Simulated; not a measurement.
```xyz
1
Lattice="-1.5964 1.5964 1.6242 1.5964 -1.5964 1.6242 1.6520 1.6520 -1.6242" Properties=species:S:1:pos:R:3 pbc="T T T"
Nb     0.0000     0.0000     0.0000
```

No spin polarisation.

Method: LDA, PAW, cutoff 420 eV, no SOC. Γ-centred 28×28×28 mesh, Fermi–Dirac width 0.1 eV.

Predict the stress and band gap.


- Stress (xx, yy, zz, yz, xz, xy; compression positive): (0.0, 0.0, 0.2, 0.0, 0.0, -0.4) GPa
- Band gap: zero

The cells carry an imposed strain or load. Stability against distortions was not tested. All final runs are without spin polarisation. The cell was made from Nb in the bcc (W type) structure (space group Im-3m, No. 229) by this change: tensor shear ε_xy = +1.71 %.
